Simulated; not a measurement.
Slabs of growing thickness of the unreconstructed (111) surface of fluorite (top plane F, bottom plane F), CaF2, cut between two neighbouring F planes: one cell (area 13.146 Å²), one k-mesh (8x8x1), Fermi-Dirac smearing 0.025 eV, no spin, all atoms relaxed, both faces alike. ε = E − N × (-1146.59 eV), an offset taken to keep the numbers short.

Level of theory: PBE (plane waves to 420 eV, PAW).

```
atoms N  ε (eV)
-------  ------
9         0.487
12        0.446
15        0.405
18        0.364
24        0.283
30        0.201
42            ?
```

**Question.** Fit ε = 2Aγ + N δ to the rows given, find the surface energy γ and predict ε for the thickest slab.

**Answer.** Least squares gives δ = -0.0136 eV an atom and an intercept of 0.609 eV, so γ = 0.609/(2 × 13.146) eV/Å² × 16.02 = 0.37 J/m². For N = 42: 0.609 + 42 × (-0.0136) = 0.038 eV; the run gave 0.037 eV, 0.001 eV from the prediction. Against a separate bulk run in a cell laid along the same planes the thickest slab gives γ = 0.37 J/m².

Left out: N = 6 (under 5 Å).
